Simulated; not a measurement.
Consider a 24-atom cell of (Zr,Si)O2 started in the monoclinic (baddeleyite) structure, site fractions Zr 0.875, Si 0.125, short-range order -0.14 among the nearest mixed sites of the first mixed sublattice (0 is random, a negative value favours unlike neighbours), space group P1 at the end. Its start:

```
Zr7O16Si
1.0
   10.19729     0.13091    -1.70805
    0.07499     5.20086     0.04603
    0.00910     0.04700     5.40580
Zr Si O
7 1 16
Cartesian
  1.41403   2.45783   3.57153
  6.52244   2.34662   2.90627
  3.82066   2.81557   0.94581
  8.71527   3.01061   0.10958
  3.74967   4.99961   3.69259
  8.85218   5.18985   2.79835
  1.37289   0.25558   0.89517
  6.25321   0.32039   0.01187
  0.37275   1.01350   4.57761
  5.46001   0.86303   3.88172
  4.99038   4.31247   0.03755
  9.93634   4.41411  -0.90206
  4.81932   3.49154   2.71717
  9.94035   3.85034   1.73812
  0.31952   1.73395   1.86535
  5.57666   1.51908   1.02901
  2.41827   3.90835   4.90573
  7.56915   3.85359   3.83728
  2.86014   1.32103  -0.31744
  7.62822   1.26797  -0.80577
  2.84547   1.31403   2.37579
  8.15543   1.80226   1.84490
  2.40275   3.94784   2.16621
  7.38147   4.53610   1.04306
```

Methods: PBE (plane waves to 420 eV, PAW); HSE06 (plane waves to 420 eV, PAW). Geometries and values that name no level are of the first. No spin–orbit coupling; PBE gaps are too small against experiment. Its k-point mesh 2×4×4, Fermi–Dirac width 0.01 eV. HSE06 ran on meshes of its own (2×3×3); its edges and gaps are taken over the mesh and over extra points off it, mostly where PBE has its edges.

Predict the alloy's volume, bond lengths and gap.


| Quantity | Value |
|---|---|
| volume per atom | 11.75 Å³ |
| O–Zr bonds (within 1.22 times the sum of covalent radii) | 2.188 Å on average, from 1.997 to 2.934 (49) |
| O–Si bonds (within 1.22 times the sum of covalent radii) | 1.781 Å on average, from 1.713 to 1.845 (5) |
| check of the structure type | not passed: over a tenth of the atoms count other neighbours than the ideal type within 1.2 times their shortest bond (scaled by covalent radii), so no mixing enthalpy is given |
| PBE gap over the mesh and listed points off it | 3.86 eV |
| HSE06 gap (2×3×3 mesh) | 5.44 eV |
